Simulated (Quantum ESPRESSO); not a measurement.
# Quantum ESPRESSO run on ZrTiTe₄ (P2/m, 6 atoms in the cell): self-consistent single point

Computed with PBEsol, SSSP 1.1.2 efficiency (PBE) pseudopotentials (plane waves; Quantum ESPRESSO).

This input was run:

```fortran
&CONTROL
  calculation = 'scf'
  prefix = 'ZrTiTe4'
  outdir = './out'
  pseudo_dir = './'
  tprnfor = .true.
  tstress = .true.
/
&SYSTEM
  ibrav = 0
  nat = 6
  ntyp = 3
  ecutwfc = 50
  ecutrho = 400
  occupations = 'smearing'
  smearing = 'cold'
  degauss = 0.0099958
  input_dft = 'pbesol'
/
&ELECTRONS
  conv_thr = 1.0d-9
  mixing_beta = 0.3
/
ATOMIC_SPECIES
Zr    91.2240  Zr_pbe_v1.uspp.F.UPF
Ti    47.8670  ti_pbe_v1.4.uspp.F.UPF
Te   127.6000  Te_pbe_v1.uspp.F.UPF
ATOMIC_POSITIONS {crystal}
Zr    0.5000000000    0.5000000000    0.0000000000
Ti    0.0000000000    0.0000000000    0.0000000000
Te    0.8444300000    0.5000000000    0.2470400000
Te    0.1555700000    0.5000000000    0.7529600000
Te    0.3237400000    0.0000000000    0.2556200000
Te    0.6762600000    0.0000000000    0.7443800000
K_POINTS {automatic}
3 5 3  0 0 0
CELL_PARAMETERS {angstrom}
   6.7606250000     0.0000000000     0.0000000000
   0.0000000000     3.9064330000     0.0000000000
  -0.0139600000     0.0000000000     6.8363040000
```

Output (repeated stretches shortened):

```
     Message from routine setup:
     using ibrav=0 with symmetry is DISCOURAGED, use correct ibrav instead
     G-vector sticks info
     --------------------
     sticks:   dense  smooth     PW     G-vecs:    dense   smooth      PW
     Sum        3003    1497    423               164615    58207    8633

     bravais-lattice index     =            0
     lattice parameter (alat)  =      12.7757  a.u.
     unit-cell volume          =    1218.3868 (a.u.)^3
     number of atoms/cell      =            6
     number of atomic types    =            3
     number of electrons       =        48.00
     number of Kohn-Sham states=           29
     kinetic-energy cutoff     =      50.0000  Ry
     charge density cutoff     =     400.0000  Ry
     scf convergence threshold =      1.0E-09
     mixing beta               =       0.3000
     number of iterations used =            8  plain     mixing
     Exchange-correlation= PBESOL
                           (   1   4  10   8   0   0   0)

     crystal axes: (cart. coord. in units of alat)
               a(1) = (   1.000000   0.000000   0.000000 )
               a(2) = (   0.000000   0.577821   0.000000 )
               a(3) = (  -0.002065   0.000000   1.011194 )

     reciprocal axes: (cart. coord. in units 2 pi/alat)
               b(1) = (  1.000000 -0.000000  0.002042 )
               b(2) = (  0.000000  1.730639 -0.000000 )
               b(3) = (  0.000000  0.000000  0.988930 )

     ./Zr_pbe_v1.uspp.F.UPF
     Pseudo is Ultrasoft + core correction, Zval = 12.0
     Using radial grid of  887 points,  6 beta functions with:
     Q(r) pseudized with  6 coefficients,  rinner =    1.200   1.200   1.200
                                                       1.200   1.200

     ./ti_pbe_v1.4.uspp.F.UPF
     Pseudo is Ultrasoft + core correction, Zval = 12.0
     Using radial grid of  851 points,  6 beta functions with:
     Q(r) pseudized with  6 coefficients,  rinner =    1.000   1.000   1.000
                                                       1.000   1.000

     ./Te_pbe_v1.uspp.F.UPF
     Pseudo is Ultrasoft + core correction, Zval =  6.0
     Using radial grid of  891 points,  5 beta functions with:
     Q(r) pseudized with  6 coefficients,  rinner =    1.800   1.800   1.800
                                                       1.800   1.800

     atomic species   valence    mass     pseudopotential
     Zr               12.00    91.22400     Zr( 1.00)
     Ti               12.00    47.86700     Ti( 1.00)
     Te                6.00   127.60000     Te( 1.00)

      4 Sym. Ops., with inversion, found

   Cartesian axes

     site n.     atom                  positions (alat units)
         1        Zr     tau(   1) = (   0.5000000   0.2889106   0.0000000  )
         2        Ti     tau(   2) = (   0.0000000   0.0000000   0.0000000  )
         3        Te     tau(   3) = (   0.8439199   0.2889106   0.2498054  )
         4        Te     tau(   4) = (   0.1540152   0.2889106   0.7613887  )
         5        Te     tau(   5) = (   0.3232122   0.0000000   0.2584814  )
         6        Te     tau(   6) = (   0.6747229   0.0000000   0.7527127  )

     number of k points=    15  Marzari-Vanderbilt smearing, width (Ry)=  0.0100
                       cart. coord. in units 2pi/alat
        k(    1) = (   0.0000000   0.0000000   0.0000000), wk =   0.0444444
        k(    2) = (   0.0000000   0.0000000   0.3296433), wk =   0.0888889
        k(    3) = (   0.0000000   0.3461278   0.0000000), wk =   0.0888889
   [... 12 lines left out ...]

     Dense  grid:   164615 G-vectors     FFT dimensions: (  81,  48,  90)

     Smooth grid:    58207 G-vectors     FFT dimensions: (  60,  36,  60)

     Initial potential from superposition of free atoms

     starting charge      46.9969, renormalised to      48.0000

     negative rho (up, down):  6.318E-02 0.000E+00

     Self-consistent Calculation

     iteration #  1     ecut=    50.00 Ry     beta= 0.30
     Davidson diagonalization with overlap
     ethr =  1.00E-02,  avg # of iterations =  2.0

     negative rho (up, down):  6.201E-02 0.000E+00

     total energy              =    -315.51694613 Ry
     estimated scf accuracy    <      19.24617380 Ry

     iteration #  2     ecut=    50.00 Ry     beta= 0.30
     Davidson diagonalization with overlap
     ethr =  1.00E-02,  avg # of iterations =  7.5

     negative rho (up, down):  6.131E-02 0.000E+00

     total energy              =    -324.07818531 Ry
     estimated scf accuracy    <      16.99203875 Ry

     iteration #  3     ecut=    50.00 Ry     beta= 0.30
     Davidson diagonalization with overlap
     ethr =  1.00E-02,  avg # of iterations =  2.0

     negative rho (up, down):  6.154E-02 0.000E+00

     WARNING: integrated charge=    48.00018600, expected=    48.00000000

     total energy              =    -324.66223867 Ry
     estimated scf accuracy    <       5.27718067 Ry

   [... 28 blocks of this kind left out ...]

     iteration # 32     ecut=    50.00 Ry     beta= 0.30
     Davidson diagonalization with overlap
     ethr =  9.80E-12,  avg # of iterations =  4.6

     negative rho (up, down):  6.232E-02 0.000E+00

     total energy              =    -323.90856439 Ry
     estimated scf accuracy    <          2.4E-09 Ry

     iteration # 33     ecut=    50.00 Ry     beta= 0.30
     Davidson diagonalization with overlap
     ethr =  5.09E-12,  avg # of iterations =  2.0

     negative rho (up, down):  6.232E-02 0.000E+00

     End of self-consistent calculation

          k = 0.0000 0.0000 0.0000 (  7279 PWs)   bands (ev):

   -50.4050 -42.2051 -26.6873 -26.6822 -26.6512 -20.3212 -20.2753 -20.2446
    -4.8871  -3.6433  -3.3778  -3.3321   2.2999   2.4204   3.6722   4.6360
     4.7812   5.1068   5.1798   5.1998   5.9884   7.1408   7.2241   7.5548
     7.5652   7.6354   7.7780   7.8040   8.6458

          k = 0.0000 0.0000 0.3296 (  7277 PWs)   bands (ev):

   -50.4050 -42.2051 -26.6873 -26.6822 -26.6512 -20.3212 -20.2754 -20.2446
    -4.7040  -3.9395  -3.4686  -3.2261   2.3622   3.1022   3.2090   4.6365
     4.9966   5.2096   5.2140   5.4739   5.7194   6.2174   7.0087   7.5435
     7.5840   7.6519   7.6687   8.0965   8.6455

   [... 13 blocks of this kind left out ...]

     the Fermi energy is     7.1318 ev

!    total energy              =    -323.90856439 Ry
     estimated scf accuracy    <          2.7E-10 Ry
     smearing contrib. (-TS)   =      -0.00062202 Ry
     internal energy E=F+TS    =    -323.90794237 Ry

     The total energy is F=E-TS. E is the sum of the following terms:
     one-electron contribution =    -144.35750494 Ry
     hartree contribution      =      86.69019905 Ry
     xc contribution           =     -92.67925017 Ry
     ewald contribution        =    -173.56138630 Ry

     convergence has been achieved in  33 iterations

     negative rho (up, down):  6.232E-02 0.000E+00

     Forces acting on atoms (cartesian axes, Ry/au):

     atom    1 type  1   force =     0.00000000    0.00000000    0.00000000
     atom    2 type  2   force =     0.00000000    0.00000000    0.00000000
     atom    3 type  3   force =     0.00060486    0.00000000    0.00503401
     atom    4 type  3   force =    -0.00060486   -0.00000000   -0.00503401
     atom    5 type  3   force =    -0.00280236    0.00000000    0.00554666
     atom    6 type  3   force =     0.00280236    0.00000000   -0.00554666

     Total force =     0.011342     Total SCF correction =     0.000013

     negative rho (up, down):  6.232E-02 0.000E+00
          total   stress  (Ry/bohr**3)                   (kbar)     P=      -19.77
  -0.00018930   0.00000000  -0.00001293          -27.85        0.00       -1.90
   0.00000000  -0.00015099   0.00000000            0.00      -22.21        0.00
  -0.00001293   0.00000000  -0.00006281           -1.90        0.00       -9.24

   JOB DONE.
```

The run converged in 33 iterations.

The starting cell comes from a database of computed structures (which also holds hypothetical and non-ambient phases and stackings), without a prior relaxation at this level. Its lattice was rescaled by a random factor within 2.5 % of one. Spin polarisation is off, so a magnetic state, if there is one, cannot be reached.

Cost on one core of a shared machine: roughly 3 min.
